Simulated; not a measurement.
Results of r²SCAN-D4 (PAW) for brucite Mg(OH)2 (model structure).

Rigid layers of the crystal as relaxed at this level are moved apart or together:

```json
[
 {"run": "1", "k mesh": "12×12×8", "layer repeat (Å)": "4.47", "energy against free layers (meV/Å²)": "-29.66", "gap on the mesh (eV)": "5.542"},
 {"run": "2", "k mesh": "12×12×8", "layer repeat (Å)": "4.62", "energy against free layers (meV/Å²)": "-31.34", "gap on the mesh (eV)": "5.308"},
 {"run": "3", "k mesh": "12×12×8", "layer repeat (Å)": "4.77", "energy against free layers (meV/Å²)": "-30.50", "gap on the mesh (eV)": "5.069"},
 {"run": "4", "k mesh": "12×12×8", "layer repeat (Å)": "4.97", "energy against free layers (meV/Å²)": "-27.35", "gap on the mesh (eV)": "4.762"},
 {"run": "5", "k mesh": "12×12×6", "layer repeat (Å)": "5.27", "energy against free layers (meV/Å²)": "-21.29", "gap on the mesh (eV)": "4.355"},
 {"run": "6", "k mesh": "12×12×6", "layer repeat (Å)": "5.77", "energy against free layers (meV/Å²)": "-12.60", "gap on the mesh (eV)": "3.871"},
 {"run": "7", "k mesh": "12×12×6", "layer repeat (Å)": "6.77", "energy against free layers (meV/Å²)": "-4.10", "gap on the mesh (eV)": "3.522"},
 {"run": "8", "k mesh": "12×12×4", "layer repeat (Å)": "8.77", "energy against free layers (meV/Å²)": "-0.68", "gap on the mesh (eV)": "3.690"}
]
```

The lowest energy of these points lies at a layer repeat of 4.62 Å.

A model structure was made by putting elements into a prototype or built by hand; here it ended with the formula and space group of a phase in our tables.

The program is an electronic-structure code.
